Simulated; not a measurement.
Total g(r) from a molecular-dynamics run [in the run: Γ point only, which a denser mesh shifts by 0.0 GPa in pressure and 0.00 eV/Å in forces]. Computed with PBE (plane waves, PAW).

```csv
r (Å),g(r)
1.02,0.00
1.14,0.00
1.26,0.00
1.38,0.00
1.50,0.00
1.62,0.03
1.74,0.45
1.86,1.36
1.98,1.49
2.10,0.97
2.22,0.56
2.34,0.55
2.46,0.89
2.58,1.51
2.70,1.88
2.82,1.91
2.94,1.55
3.06,1.07
3.18,0.83
3.30,0.79
3.42,0.78
3.54,0.63
3.66,0.57
3.78,0.62
3.90,0.73
4.02,0.82
4.14,0.88
4.26,1.06
4.38,1.19
4.50,1.34
4.62,1.43
4.74,1.45
4.86,1.35
4.98,1.13
5.10,0.85
5.22,0.67
5.34,0.63
5.46,0.73
5.58,0.89
5.70,1.02
5.82,1.09
```

Question: Which system gave this curve?
A. Ru (hcp), crystal, 276 K, 9.9 GPa
B. WSi2 (C11b type), crystal, 311 K
C. Li3OCl (antiperovskite; a metastable compound), crystal, 721 K
D. In (body-centred tetragonal), crystal, 311 K, 10.0 GPa

Answer: C, Li3OCl (antiperovskite; a metastable compound), crystal, 721 K
